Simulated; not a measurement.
An input (plane-wave PAW DFT at the PBEsol level (420 eV), no SOC):

Input:
```yaml
crystal:
  lattice:
    - [2.9872082269, 0, 0]
    - [1.4936041134, 2.5869982109, 0]
    - [0, 0, 3.2009976864]
  atoms:
    - { symbol: Ti, position: [0, 0, 0] }
    - { symbol: B, position: [0.6666666667, 0.6666666667, 0.5] }
    - { symbol: B, position: [0.3333333333, 0.3333333333, 0.5] }
basis: { ecutwfc: 420, ecutrho_ratio: 4, xc_grid: 2, fft_grid_basis: typed }
kpoints: { mp_grid: { grid: [13, 13, 10] } }
hamiltonian:
  xc: pbesol
  dispersion: none
  pseudopotentials: { kind: paw }
scf: { occupations: { method: fermi_dirac, width: 0.05 } }
relax: { f_tol: 0.005, max_steps: 50, cell: { stress_tol: 0.01, fix: [a, b, gamma] } }
output: { forces: true, stress: true }
checkpoint: { write: state.ck, write_every: 1000 }
```

Which symmetry and how many k-points will the program report, and about how many plane waves at Γ?

Space group P6/mmm (ITA 191) with 24 operations, k-points 126 of 1690, and 467 plane waves at Γ.

And the final pressure?

4.79 GPa (compression positive).

The mesh was chosen for an insulator and is coarse for the gapless case. The cells carry an imposed strain or load. Stability against distortions was not tested. All final runs are without spin polarisation. The cell was made from TiB$_{2}$ (space group P6/mmm, No. 191) by this change: biaxial strain −1.00 %, plane normal [001], relaxed out of plane.
